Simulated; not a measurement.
Results of PBEsol+SOC (PAW) for fluorite AuAl2.

Settings: plane-wave cutoff 520 eV, 16×16×16 k mesh, Fermi–Dirac smearing 0.05 eV, PAW data made under PBE.

The volume scan:

```
V (Å³/atom)  E − E_lowest (meV/atom)
-----------  -----------------------
16.823                         26.58
17.181                         11.35
17.539                          2.73
17.897                          0.00
18.255                          2.53
18.613                          9.76
18.971                         21.15
```

Task: Estimate the bulk modulus and its pressure derivative from these points.

Result: V0 = 17.897 Å³/atom, B0 = 118 GPa, B′ = 4.7 (fit to the energies at full precision).

The computed numbers hold no vibrational or temperature effects.
